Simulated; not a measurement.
GaSb under a change: uniaxial strain ε_zz = −3.04 %

Take GaSb in the zinc blende structure (space group F-43m, No. 216; a = 6.1115 Å) as the base. Axes: x, y, z lie along the cube axes.

It is then changed as follows: uniaxial strain ε_zz = −3.04 %, all other strain components held at zero, atoms relaxed at fixed cell.

Level of theory: PBEsol/PAW, scalar-relativistic without spin-orbit coupling. Γ-centred 13×13×13 mesh, Fermi–Dirac width 0.05 eV.

```tsv
quantity	base	changed	shift
space group	F-43m (No. 216)	I-4m2 (No. 119)	–
energy relative to the base (free energy F)	0 meV/atom	+6.8 meV/atom	+6.8 meV/atom
pressure (mean of the normal stresses, compression positive)	0.0 GPa	1.7 GPa	+1.7 GPa
band gap	zero	0.10 eV	–
gap character	–	direct at Γ	–
valence-band top at Γ (three highest levels, from the VBM)	–	0.00, -0.18, -0.18 eV	–
stress (xx, yy, zz, yz, xz, xy; compression positive) (rough)	–	(1.3, 1.3, 2.6, 0.0, 0.0, 0.0) GPa	–
```

Final structure:

```
GaSb
1.0
    0.00000     3.05574     2.96285
    3.05574     0.00000     2.96285
    3.05574     3.05574     0.00000
Sb Ga
1 1
Cartesian
  4.58361   4.58361   4.44427
  0.00000   0.00000   0.00000
```

Cost of the whole job for the changed cell (relaxation, final SCF and bands): around 80 core-seconds (rough).

Without a gap, meshes like the base's 13×13×13 leave anisotropic stresses uncertain by several tenths of a GPa, and small strain energies with them. Spin-orbit coupling, missing from the scalar runs, can matter with Sb. No phonon test of stability was made. All final runs are without spin polarisation. The zero or small gap of GaSb can change with the level of theory. Labels are those of the standard path for the cell's own space group.
